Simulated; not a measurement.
Worked example: zone-centre phonon calculation of CsCdCl3 (Pm-3m, 5 atoms in the cell).

Computed with LDA (PW92), default PAW files made with PBE (plane waves).

```xyz
5
Lattice="5.2802 0.0000 0.0000 0.0000 5.2802 0.0000 0.0000 0.0000 5.2802" Properties=species:S:1:pos:R:3 pbc="T T T"
Cs     0.0000     0.0000     0.0000
Cd     2.6401     2.6401     2.6401
Cl     0.0000     2.6401     2.6401
Cl     2.6401     0.0000     2.6401
Cl     2.6401     2.6401     0.0000
```

Reference input (self-consistent single point, DFT, LDA (PW92), plane waves, default PAW files made with PBE): basis.ecutwfc = 30.9 Ry; kpoints.mp_grid.grid = 5 5 5; hamiltonian.xc = lda; hamiltonian.pseudopotentials = {kind: paw} (the program's default PAW files); scf.occupations.method = fixed. This run's input differs from it in these lines:

Input:
```diff
@@ -13,3 +13,3 @@
 basis:
-  ecutwfc: 30.9 Ry
+  ecutwfc: 26.1 Ry
 kpoints:
@@ -24,6 +24,6 @@
     method: fixed
-output:
-  forces: true
-  eigenvalues: true
-  stress: true
+phonons:
+  method: dfpt
+  dielectric: true
+  rigid_motions: translations
```

Output, abridged:

```
SCF iter   1: F=—  HF=-16762.338628 eV  |F-HF|=—  |Δ(HF+E_count)|=         —  Δρ=7.22e-3  dr2=7.60e-2  ethr=1.77e-3  ⟨swp⟩=5.0  Hψ=4318  notcnv=0  defer=78
all-band conjugate gradients solve this SCF's bands
preconditioner: auto → Resta (q_TF=auto, 2.279 Å⁻¹)
SCF iter   2: F=—  HF=-16762.316559 eV  |F-HF|=—  |Δ(HF+E_count)|=   2.21e-2  Δρ=3.19e-3  dr2=1.33e-2  ethr=1.52e-4  ⟨swp⟩=2.7  Hψ=2424  notcnv=0  defer=115
   [... lines left out ...]
SCF iter   6: F=—  HF=-16762.312734 eV  |F-HF|=—  |Δ(HF+E_count)|=   5.70e-6  Δρ=8.34e-6  dr2=2.49e-7  ethr=1.03e-8  ⟨swp⟩=2.5  Hψ=1730  notcnv=0  defer=42
SCF iter   7: F=—  HF=-16762.312733 eV  |F-HF|=—  |Δ(HF+E_count)|=   1.78e-6  Δρ=1.86e-6  dr2=9.82e-9  ethr=4.99e-10  ⟨swp⟩=2.5  Hψ=1865  notcnv=0  defer=42
SCF iter   8: F=—  HF=-16762.312733 eV  |F-HF|=—  |Δ(HF+E_count)|=  3.20e-10  Δρ=3.73e-7  dr2=2.68e-10  ethr=1.96e-11  ⟨swp⟩=2.0  Hψ=1852  notcnv=0  defer=42
SCF iter   9: F=-16762.312733 eV  HF=-16762.312733 eV  |F-HF|=0.00e0  |Δ(HF+E_count)|=  8.00e-11  Δρ=7.49e-8  dr2=7.20e-12  ethr=1.00e-12  ⟨swp⟩=13.3  Hψ=7139  notcnv=0
SCF 1 converged in 9 iterations: F = -16762.312733 eV  dr2 = 7.20e-12
DFPT response loops at Γ: preconditioner auto → Resta (q_TF=auto, 2.279 Å⁻¹)  ε∞=6.2 (no band partly filled) …
── the response to a field inside a basis, on 6×6×6 k-points: an SCF that follows is theirs, and a resumed run solves both again ──
Crystal: 5 atoms, lattice volume = 147.214 Å³
Bands: 26, of which v1, the nominal top of the filled ones, is band 25 counted from 1 (24 counted from 0)
k-points: 10 of 216
Initial density: handed on by an earlier stage of this run
Initial wavefunctions: pseudopotential atomic-orbital guess (no wavefunctions were taken with the density)
Eigensolver: Dense (10 Hₖ)
   [... lines left out ...]
WARN: field response: ε∞ stands inside a basis, on 6×6×6 points …
Free energy (F): -16762.312733 eV
Fermi energy:    2.982773 eV
   [... lines left out ...]
        232.84      1             5.3155
  optical modes at Γ + LO–TO along q̂ = [0.0000, 0.0000, 1.0000]:
      ω (cm⁻¹)  modes    IR ((D/Å)²/amu)
         40.59      2             0.6443
         43.24      1             0.0091
         67.89      2             6.0571
         69.50      3             0.0000
        114.21      1             1.2453
        191.69      2             6.4384
        232.84      1             5.3155
```

The ground state converged in 9 iterations; a second SCF, on the 6×6×6 k-points of the field response, took 4 more.

Summary of the result:
* **Free energy E − TS (on the zero of these files)**: -16762.3127 eV
* **Top of the valence band (on the code's own zero)**: 2.98 eV
* **Gap on the k-point mesh**: 1.57 eV
* **Zone-centre frequencies (cm⁻¹; negative means imaginary)**: 0, 0, 0, 41, 41, 41, 68, 68, 68, 70, 70, 70, 192, 192, 192
* **ε∞ (field response solved inside a basis on 6×6×6 k-points, susceptibility summed on 10×10×10; xx, yy, zz)**: 3.64, 3.64, 3.64
* **Born charges from the same field response (mean of the diagonal, e)**: Cs 1.34, Cd 2.80, Cl -1.38, Cl -1.38, Cl -1.38

The starting cell comes from a database of computed structures (which also holds hypothetical and non-ambient phases and stackings), without a prior relaxation at this level. CsCdCl3 is a hexagonal perovskite at ambient conditions, so this cubic cell is not its ambient phase. The reference input gives a pressure of -3.2 GPa (compression positive): the cell is stretched for LDA, which shifts the frequencies. Its lattice was rescaled by up to half a per cent. The cutoff lies below the one recommended for these files. The frequencies listed for the zone centre hold no LO-TO term.

Cost on one core of a shared machine: roughly 2 min.
